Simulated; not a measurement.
Reference: LiCl (Fm-3m), r2SCAN, rigid bands (plane waves, PAW, scalar-relativistic); geometry: cell and atoms relaxed with PBEsol.

```yaml
crystal:
  lattice:
    - [0.00000, 2.53208, 2.53208]
    - [2.53208, 0.00000, 2.53208]
    - [2.53208, 2.53208, 0.00000]
  atoms:
    - { symbol: Li, position: [0.00000, 0.00000, 0.00000] }
    - { symbol: Cl, position: [0.50000, 0.50000, 0.50000] }
```

| Item | Value |
|---|---|
| band gap | 7.47 eV |
| electron conductivity mass | 0.48 mₑ |
| hole conductivity mass | 1.74 mₑ |
| Seebeck coefficient, n-type 1e19 cm⁻³ | -256 μV/K |

**Question.** Replace Li by Na on the same sites and relax. What happens?

**Answer.** NaCl (Fm-3m): volume per atom 16.2 to 22.0 Å³; band gap falls (7.47 eV to 5.98 eV); electron conductivity mass falls (0.48 mₑ to 0.41 mₑ); hole conductivity mass rises (1.74 mₑ to 3.1 mₑ); Seebeck coefficient, n-type 1e19 cm⁻³ falls in size (-256 μV/K to -190 μV/K).

**Question.** Swap Li for K, keeping the structure type. How do these values move?

**Answer.** KCl (Fm-3m): volume per atom 16.2 to 30.4 Å³; band gap falls (7.47 eV to 5.91 eV); electron conductivity mass falls (0.48 mₑ to 0.45 mₑ); hole conductivity mass rises (1.74 mₑ to 3.6 mₑ); Seebeck coefficient, n-type 1e19 cm⁻³ falls in size (-256 μV/K to -201 μV/K).

**Question.** Replace Cl by F on the same sites and relax. What happens?

**Answer.** LiF (Fm-3m): volume per atom 16.2 to 8.0 Å³; band gap rises (7.47 eV to 10.20 eV); electron conductivity mass rises (0.48 mₑ to 0.89 mₑ); hole conductivity mass rises (1.74 mₑ to 3.6 mₑ); Seebeck coefficient, n-type 1e19 cm⁻³ rises in size (-256 μV/K to -282 μV/K).

Moves up to 5 % count as about the same. Masses are for dilute carriers at 300 K, harmonic means over directions unless an axis is named. Seebeck coefficients are for the stated density at 300 K, with one relaxation time for all states and whether or not that doping can be reached. Spin-orbit coupling is left out.
